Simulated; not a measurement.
Model: beta-cristobalite SiO2(100) with geminal silanols, 2x2 cell, lowest Si atoms H-capped and held; cell 10.3 x 10.3 Å; in-plane lattice constant set by hand; about 5 Å thick over the host's atoms, 20 atoms held. Calculation: PBE-D3(BJ) (plane waves to 420 eV, PAW). Sampling: 1x1x1 k points. The slab states were run without spin polarisation. Slab thickness, cell and mesh are as stated and are not converged limits. No zero-point or entropy terms are included. Each state was relaxed from one prepared geometry.

End state of this step: H2O attacks the fragment of BH3 (twice exchanged) and H2 forms. Atoms near the product:

```
atom   x (Å)   y (Å)  z (Å)
-----  -----  ------  -----
O(36)  1.490  10.299  6.593
H(37)  1.359   9.752  7.386
H(45)  3.134  10.806  6.619
B(a0)  2.775   5.709  7.033
H(a2)  1.640   8.582  8.988
O(c0)  2.280   6.249  8.196
H(c1)  1.213   9.153  9.239
H(c2)  1.321   6.095  8.278
```

Problem. What energy does it take to move H2 into the gas, one a cell, with the surface relaxed behind it, and what are its closest contacts before it leaves?

Solution. 0.08 eV. Its closest contacts to the rest of the cell: H(c1)...H(37) 1.95 Å, H(a2)...H(37) 2.00 Å, H(a2)...O(c0) 2.54 Å.

Here BH3 is the monomer. The cristobalite slab is an idealised model of a hydroxylated silica surface, not a relaxed bulk phase.
